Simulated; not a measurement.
**PBE-D3(BJ) against r2SCAN+rVV10: WSe2, biaxial strain +2.46 %, plane normal [001], relaxed out of plane**

Start from WSe2 in the 2H-MoS2 type structure (space group P6_3/mmc, No. 194; a = 3.279 Å, c = 12.786 Å; layered, stacked along the Cartesian z axis). Axes: x lies along a and z along c of the hexagonal cell.

(Cell as relaxed with PBE-D3(BJ).)

Levels (PAW, earlier PAW set): PBE-D3(BJ) (420 eV, scalar-relativistic without spin-orbit coupling); r2SCAN+rVV10 (500 eV, no SOC).

Each level relaxes its own structure.

```csv
base,PBE-D3(BJ),r2SCAN+rVV10
volume per atom,19.84 Å³,20.66 Å³
lattice parameter a,3.279 Å,3.300 Å
band gap,0.87 eV,1.12 eV
```

Modification: tensile biaxial strain of 2.46 % in the plane normal to [001], as in epitaxy on a mismatched substrate; the out-of-plane cell vector and the atoms relax.

| quantity | PBE-D3(BJ) | r2SCAN+rVV10 |
|---|---|---|
| shift of the gap caused by the change | -0.01 eV | -0.25 eV |
| band gap | 0.86 eV | 0.88 eV |
| hole mass | 1.9 mₑ out of plane, 0.55 mₑ in plane (at Γ) | 1.3 mₑ out of plane, 0.60 mₑ in plane (at Γ) |
| pressure (mean of the normal stresses, compression positive) | -3.49 GPa | -3.64 GPa |
| valence-band top at Γ (three highest levels, from the VBM) | 0.00, -0.84, -1.01 eV | 0.00, -0.92, -1.15 eV |

PBE-D3(BJ)'s shift of the gap caused by the change lies 0.232 eV above r2SCAN+rVV10's; PBE-D3(BJ)'s band gap lies 0.02 eV below r2SCAN+rVV10's; PBE-D3(BJ)'s pressure lies 0.15 GPa above r2SCAN+rVV10's. Neither level is exact; r2SCAN+rVV10 is the comparison here, not a measurement.

Spin-orbit coupling, missing from the scalar runs, can matter with W. Effective masses come from finite differences of ±0.01 Å⁻¹. Stability against distortions was not tested.
